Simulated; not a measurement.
What pressure −1 GPa does to Bi2Te3

The parent structure is Bi$_{2}$Te$_{3}$ in the Bi2Te3 type structure (space group R-3m, No. 166; a = 4.387 Å, c = 30.290 Å (hexagonal axes)).

Modification: a negative pressure, −1 GPa.

Level of theory: PBE-D3(BJ), no spin-orbit coupling, earlier PAW set. Settings: 9×9×9 k-points, 0.05 eV Fermi–Dirac smearing.

- Volume per atom: 34.73 Å³ (base 33.66 Å³)
- Density: 7.66 g/cm³ (base 7.90 g/cm³)
- Lattice parameter a: 4.420 Å (base 4.387 Å)
- c/a ratio: 6.968 (base 6.904)
- Shortest interatomic distance: 3.080 Å (base 3.068 Å)
- Enthalpy H = E + PV relative to the base's energy: -0.21 eV/atom
- Band gap: 0.32 eV (base 0.27 eV)
- Gap character: direct at Γ (base direct at Γ)
- Mean gap deformation potential ΔEg/Δln V: +1.7 eV
- Width of the top valence band: 1.39 eV (base 1.60 eV)
- Electron mass: 0.18 mₑ along c, 0.075 mₑ across (at Γ) (base 0.13 mₑ along c, 0.074 mₑ across (at Γ))
- Hole mass: 0.19 mₑ along c, 0.076 mₑ across (at Γ) (base 0.14 mₑ along c, 0.053 mₑ across (at Γ))
- Valence-band top at Γ (three highest levels, from the VBM): 0.00, -0.81, -0.81 eV (base 0.00, -0.89, -0.89 eV)

Cost of the whole job for the changed cell (relaxation, final SCF and bands): about 6 core-minutes (a rough figure).

Spin-orbit coupling, left out here, inverts the band edges of Bi2Te3 at Γ and makes it a topological insulator, so the gaps, masses and their change with pressure are those of the uninverted scalar-relativistic bands, not of the real material. Load acts through the strain it causes; cell and atoms are relaxed under it. Effective masses come from finite differences of ±0.01 Å⁻¹. Whether these cells are dynamically stable was not tested. The zero or small gap of Bi2Te3 can change with the level of theory.
